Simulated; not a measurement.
**ZnSiP2, response to strain**

The parent structure is ZnSiP2 in the chalcopyrite structure (space group I-42d, No. 122; a = 5.419 Å, c = 10.539 Å). Axes: x, y, z lie along a, b, c of the conventional cell.

Strains are applied to the cell and any free atomic positions relax; under stress the whole cell relaxes.

Levels (PAW): PBE (420 eV, spin-orbit coupling left out); r2SCAN (500 eV, spin-orbit coupling left out); HSE06 (420 eV, no spin-orbit coupling); PBE+SOC (420 eV, spin-orbit coupling included).

Band gaps by level, all at the geometries relaxed with PBE:

| case | PBE | r2SCAN | HSE06 | PBE+SOC |
|---|---|---|---|---|
| base | 1.36 eV | 1.60 eV | 2.03 eV | 1.35 eV |
| uniaxial strain ε_xx = −0.64 % | 1.36 eV | 1.61 eV | 2.04 eV | 1.36 eV |
| uniaxial stress, 8 GPa tension along z | 1.24 eV | 1.47 eV | 1.90 eV | 1.22 eV |

Single points use the geometry relaxed with PBE. The hybrid gap comes from the SCF mesh plus the semilocal run's edge points and a few special points and is an upper bound. The spin-orbit shifts are approximate. Beyond what the load breaks, stability against distortions was not tested.
